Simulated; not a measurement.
Start from a 16-atom supercell of BaO in the rock salt structure (space group Fm-3m, No. 225) at its relaxed geometry.

```yaml
crystal:
  lattice:
    - [0.00000, 5.48964, 5.48964]
    - [5.48964, 0.00000, 5.48964]
    - [5.48964, 5.48964, 0.00000]
  atoms:
    - { symbol: O, position: [0.00000, 0.00000, 0.00000] }
    - { symbol: O, position: [0.00000, 0.00000, 0.50000] }
    - { symbol: O, position: [0.00000, 0.50000, 0.00000] }
    - { symbol: O, position: [0.00000, 0.50000, 0.50000] }
    - { symbol: O, position: [0.50000, 0.00000, 0.00000] }
    - { symbol: O, position: [0.50000, 0.00000, 0.50000] }
    - { symbol: O, position: [0.50000, 0.50000, 0.00000] }
    - { symbol: O, position: [0.50000, 0.50000, 0.50000] }
    - { symbol: Ba, position: [0.25000, 0.25000, 0.25000] }
    - { symbol: Ba, position: [0.25000, 0.25000, 0.75000] }
    - { symbol: Ba, position: [0.25000, 0.75000, 0.25000] }
    - { symbol: Ba, position: [0.25000, 0.75000, 0.75000] }
    - { symbol: Ba, position: [0.75000, 0.25000, 0.25000] }
    - { symbol: Ba, position: [0.75000, 0.25000, 0.75000] }
    - { symbol: Ba, position: [0.75000, 0.75000, 0.25000] }
    - { symbol: Ba, position: [0.75000, 0.75000, 0.75000] }
```

Method: PBEsol (PAW; 420 eV plane waves; without spin-orbit coupling).

Base values:

* **Pressure**: 0.0 GPa

Now apply this change: one O atom is replaced by Te, atoms relaxed at fixed cell, starting from a slightly rattled geometry.

What happens to the pressure, shift of the substituted atom off its lattice site and largest displacement of a host atom from its site in the perfect cell?

The pressure goes from zero to 9.7 GPa; the shift of the substituted atom off its lattice site is 0.24 Å; the largest displacement of a host atom from its site in the perfect cell is 0.51 Å.

The magnetic state is the one reached from the starting moments; the real material's order can differ, and small cells can't hold many antiferromagnetic ones. In so small a cell the defect repeats every few ångströms: this is an ordered compound, not a dilute defect. Seeded moments were not kept for Te on a O site. The defect cell is spin-polarised and ends with 0.0 μB.
